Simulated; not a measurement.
Start of a relaxation of (GaP)6/(InP)6 zinc blende (001) superlattice on InP +3.0%:

```
CELL_PARAMETERS angstrom
      4.34119     0.00000     0.00000
      0.00000     4.34119     0.00000
      0.00000     0.00000    32.69071
ATOMIC_POSITIONS crystal
  Ga 0.00000 0.00000 0.00000
  P  0.50000 0.00000 0.03874
  Ga 0.50000 0.50000 0.07749
  P  0.00000 0.50000 0.11623
  Ga 0.00000 0.00000 0.15497
  P  0.50000 0.00000 0.19372
  Ga 0.50000 0.50000 0.23246
  P  0.00000 0.50000 0.27121
  Ga 0.00000 0.00000 0.30995
  P  0.50000 0.00000 0.34869
  Ga 0.50000 0.50000 0.38744
  P  0.00000 0.50000 0.42618
  In 0.00000 0.00000 0.47077
  P  0.50000 0.00000 0.51536
  In 0.50000 0.50000 0.55995
  P  0.00000 0.50000 0.60454
  In 0.00000 0.00000 0.64913
  P  0.50000 0.00000 0.69372
  In 0.50000 0.50000 0.73831
  P  0.00000 0.50000 0.78290
  In 0.00000 0.00000 0.82749
  P  0.50000 0.00000 0.87208
  In 0.50000 0.50000 0.91667
  P  0.00000 0.50000 0.96126
```

These are PBE (plane waves to 420 eV, PAW) values and carry that method's errors. No spin–orbit coupling. Its k-point mesh 6×6×1, Fermi–Dirac width 0.01 eV.

Held fixed: cell quantities a, b, angles; free forces relaxed under 0.02 eV/Å.

### Question
What does it relax into, and how much energy is released?

### Answer
The energy falls by 0.051 eV, and the end has space group P-4m2, which the start had and the run cannot lower.

```
CELL_PARAMETERS angstrom
      4.34119     0.00000     0.00000
      0.00000     4.34119     0.00000
      0.00000     0.00000    32.06040
ATOMIC_POSITIONS crystal
  Ga 0.00000 0.00000 0.00169
  P  0.50000 0.00000 0.04009
  Ga 0.50000 0.50000 0.07846
  P  0.00000 0.50000 0.11691
  Ga 0.00000 0.00000 0.15531
  P  0.50000 0.00000 0.19372
  Ga 0.50000 0.50000 0.23213
  P  0.00000 0.50000 0.27052
  Ga 0.00000 0.00000 0.30897
  P  0.50000 0.00000 0.34735
  Ga 0.50000 0.50000 0.38575
  P  0.00000 0.50000 0.42387
  In 0.00000 0.00000 0.46898
  P  0.50000 0.00000 0.51393
  In 0.50000 0.50000 0.55888
  P  0.00000 0.50000 0.60382
  In 0.00000 0.00000 0.64877
  P  0.50000 0.00000 0.69372
  In 0.50000 0.50000 0.73867
  P  0.00000 0.50000 0.78362
  In 0.00000 0.00000 0.82856
  P  0.50000 0.00000 0.87351
  In 0.50000 0.50000 0.91845
  P  0.00000 0.50000 0.96357
```
